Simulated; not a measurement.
**1T (CdI2-type) PtTe2: properties by level of theory**

Reference values: lattice constant a 4.026 Å (measured, temperature not stated, not corrected to a static lattice; as tabulated in Pelayo et al. (2023), arXiv:2312.15371); lattice parameter c 5.221 Å (measured, temperature not stated, no zero-point or thermal correction; as tabulated in Pelayo et al. (2023), arXiv:2312.15371).

| level (code) | lattice constant a (Å) | lattice parameter c (Å) |
|---|---|---|
| PBEsol+SOC | 4.041 | (withheld) |
| HSE06-D3(BJ) | (withheld) | (withheld) |
| LC-ωPBE | (withheld) | (withheld) |

**Question.** Complete the blanks.

**Answer.** 
- PBEsol+SOC, lattice parameter c (Å): 5.170
- HSE06-D3(BJ), lattice constant a (Å): 4.001
- HSE06-D3(BJ), lattice parameter c (Å): 4.997
- LC-ωPBE, lattice constant a (Å): 3.910
- LC-ωPBE, lattice parameter c (Å): 6.786

Differences from the reference values (errors of the level alone only where the reference is corrected to a static lattice):

| level | lattice constant a (%) | lattice parameter c (%) |
|---|---|---|
| PBEsol+SOC | +0.37 | -0.98 |
| HSE06-D3(BJ) | -0.62 | -4.29 |
| LC-ωPBE | -2.88 | +30 |

Nearest: lattice constant a, not ranked (reference at room or unstated temperature); lattice parameter c, not ranked (reference at room or unstated temperature).

Caveats: the cell comes from a level without a dispersion term, which matters for the spacing of layers, chains or molecules (PBEsol+SOC, LC-ωPBE). The program's density-functional and Hartree–Fock values are scalar-relativistic unless marked +SOC, with PAW data made under PBE.

Differences are worked out from the printed values.
